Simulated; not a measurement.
Given:

End structure of a thin layer of composition Be2C (3 atoms a cell, 0.9 Å from the lowest to the highest atom), a constructed model, named by its composition alone, at the in-plane lattice given:

```
CELL_PARAMETERS angstrom
      2.99000     0.00000     0.00000
     -1.49500     2.58942     0.00000
      0.00000     0.00000    18.00000
ATOMIC_POSITIONS crystal
  C  0.00000 0.00000 0.46833
  Be 0.33333 0.66667 0.49403
  Be 0.66667 0.33333 0.44264
```

Model: 3-atom slab, 12x12x1 mesh, Fermi-Dirac 0.1 eV, dipole correction, all atoms relaxed; start symmetry kept, larger cells not searched; no spin, no spin-orbit, no U.

**Question.** What gap of the slab on its k-mesh does the program with PBE with D3(BJ) dispersion give?

**Answer.** 1.57 eV

**Question.** Give the highest filled level below the top vacuum level at the level PBE with D3(BJ) dispersion.

**Answer.** 3.85 eV
